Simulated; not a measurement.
Computed paths: interstitial Li in P3N5 (C2/c), charge state +1

Defect: interstitial Li in P3N5 (C2/c), charge state +1. Calculation: PBE, PAW (plane waves to 420 eV).

Cell of 128 host sites held at the relaxed PBE lattice; the Γ point alone; Fermi-Dirac width 0.01 eV, spin-restricted; finite-size errors left in. No zero-point or tunnelling terms. The charge state is imposed; whether it is stable for some Fermi level was not computed. Sites that were not tried may lie lower.

Barriers: single points on a 2×2×2 k-point mesh shifted by half a step at the bands' geometries.

| Route | Start site over the lowest site run (eV) | Hop (Å) | Forward barrier (eV) | Backward barrier (eV) | Neighbours at the start | Neighbours at the saddle | Saddle order | Forward, on the band's own sampling (eV) |
|---|---|---|---|---|---|---|---|---|
| one Li atom jumps by itself | 0.06 | 2.00 | 0.19 | 0.19 | N at 2.04, N at 2.13, N at 2.31, N at 2.42, N at 2.49 Å | 2 N at 2.18, 2 N at 2.51, 2 N at 2.62; 2 P at 2.79 Å | not checked, on a symmetry element | 0.21 |

Paths come from nudged elastic bands with a climbing image.  A band can be held on a symmetry element, so unchecked saddle points there may be too high. A further band (several atoms move together, Li the farthest, 2.62 Å) gave 0.099 eV forward on its own sampling, 0.099 eV above the lowest site run, but a shoulder points to a second hump between its images, so it is not taken as a result. A further band (one Li atom jumps by itself, 1.22 Å) gave 0.035 eV forward on its own sampling, 0.035 eV above the lowest site run, but it is nearly flat, so it is not taken as a result.
